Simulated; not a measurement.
Fe2As: pressure series

Start from Fe2As (space group P4/nmm, No. 129; a = 3.570 Å, c = 5.765 Å; ferromagnetic).

Cell and atoms are relaxed at each pressure.

The values are results of PBEsol (plane waves to 420 eV, PAW, no spin-orbit coupling), not measurements.

Candidates:
(a) pressure 1.5 GPa
(b) pressure 3 GPa
(c) pressure 5 GPa
(d) pressure 0.7 GPa

Base values:

- c/a ratio: 1.615

Task: Order them by c/a ratio, highest first.

Result: (c) pressure 5 GPa (1.657), (b) pressure 3 GPa (1.642), (a) pressure 1.5 GPa (1.629), (d) pressure 0.7 GPa (1.621)

The magnetic state is the one reached from the starting moments; the real material's order can differ, and small cells can't hold many antiferromagnetic ones. Load acts through the strain it causes; cell and atoms are relaxed under it. Whether these cells are dynamically stable was not tested. Competing high-pressure phases were not computed.

The program is a code for electronic structure.
